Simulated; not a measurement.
Start from Ti5Si3 (space group P6_3/mcm, No. 193; a = 7.4035 Å, c = 5.0689 Å). Axes: x lies along a and z along c of the hexagonal cell.

Structures relaxed with Kohn–Sham DFT with the PBEsol functional, run with PAW and 420 eV plane waves, no spin-orbit coupling.

Base:

Simulated powder pattern, Co Kα, λ = 1.79026 Å (kinematic, ideal powder, no thermal factors, no anomalous dispersion; the 8 strongest lines at most, above 2 %, up to 2θ = 90°):

```json
[
 {"2θ (°)": "43.35", "I/Imax (%)": "40", "hkl": "(210)"},
 {"2θ (°)": "44.64", "I/Imax (%)": "23", "hkl": "(102)"},
 {"2θ (°)": "48.34", "I/Imax (%)": "100", "hkl": "(211)"},
 {"2θ (°)": "49.52", "I/Imax (%)": "52", "hkl": "(300)"},
 {"2θ (°)": "50.69", "I/Imax (%)": "82", "hkl": "(112)"},
 {"2θ (°)": "73.58", "I/Imax (%)": "19", "hkl": "(222)"},
 {"2θ (°)": "80.46", "I/Imax (%)": "21", "hkl": "(213)"},
 {"2θ (°)": "82.71", "I/Imax (%)": "15", "hkl": "(402)"}
]
```

It is then changed as follows: the cell is compressed by 3.47 % along y with no lateral relaxation, atoms relaxed at fixed cell.

**Question.** Where do the lines fall after the change?

**Answer.** 
Simulated powder pattern, Co Kα, λ = 1.79026 Å (kinematic, ideal powder, no thermal factors, no anomalous dispersion; the 8 strongest lines at most, above 2 %, up to 2θ = 90°):

| 2θ (°) | I/Imax (%) | hkl |
|---|---|---|
| 44.70 | 29 | (102) |
| 44.82 | 27 | (120) |
| 48.39 | 67 | (3 -1 1) |
| 49.21 | 56 | (211) |
| 49.69 | 59 | (121) |
| 50.00 | 62 | (300) |
| 50.69 | 49 | (2 -1 2) |
| 51.16 | 100 | (112) |

The indices refer to the base's conventional cell; one index is shown for lines that coincide. The space group is now Cmcm (No. 63).

The cells carry an imposed strain or load. Whether these cells are dynamically stable was not tested. The final runs are not spin-polarised.
